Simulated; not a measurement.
## GaN, element substitutions

Base system: GaN in the wurtzite structure (space group P6_3mc, No. 186; a = 3.183 Å, c = 5.184 Å).

Each row replaces one element on all its sites; cell and atoms are relaxed.

Computed with r2SCAN (PAW, without spin-orbit coupling), earlier PAW set.

Candidates:
(a) N → P
(b) Ga → Ge
(c) N → C

Base values:

- Lattice parameter a = 3.183 Å

Problem. Order them by lattice parameter a, lowest first.

Solution. (b) Ga → Ge (3.057 Å), (c) N → C (3.221 Å), (a) N → P (3.842 Å)

Whether these cells are dynamically stable was not tested. As relaxed here, GeN and GaC are hypothetical phases, not in the database extracts checked. For GaP in this form, whether it has been made was not checked. All final runs are without spin polarisation. GeN changed shape or symmetry markedly on relaxing and may have left the parent's structure type. This is not the structure that GaP has at room temperature and ambient pressure.
